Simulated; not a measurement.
## CoSi2 under a change: 3 layers

Consider CoSi2 (space group Fm-3m, No. 225; a = 5.3603 Å; non-magnetic). Axes: x, y, z lie along the cube axes.

It is then changed as follows: a free-standing slab of 3 layers (9 atoms, 3 a layer) is cut normal to [111], with 15 Å of vacuum and the in-plane cell held at bulk.

All numbers come from PBE/PAW, spin-orbit coupling left out, earlier PAW set. Settings: 14×14×1 k-points, 0.05 eV Fermi–Dirac smearing, for the changed cell.

| quantity | base | changed | shift |
|---|---|---|---|
| layer's space group (with vacuum) | – | P-3m1 (No. 164) | – |
| shortest interatomic distance | 232.1 pm | 229.0 pm | -3.1 pm |
| band gap | zero | zero | – |
| excess energy per area of both faces (slab less bulk energy over the cell's area: twice a surface energy) (uncertain by up to 0.1 J/m²) | – | 3.0 J/m² | – |
| thickness between the outermost nuclei | – | 7.63 Å | – |
| change of the spacing d12 from its bulk value of 0.774 Å | – | -12.8 % | – |
| change of the spacing d23 from its bulk value of 0.774 Å | – | +5.8 % | – |

Cost of the whole job for the changed cell (relaxation, final SCF and bands): roughly 110 core-seconds.

Slab and bulk use different k-meshes, which limits the precision of the excess energy. Whether these cells are dynamically stable was not tested. Seeded moments were not kept for the base. All final runs are without spin polarisation. An odd electron count without spin: CoSi2.
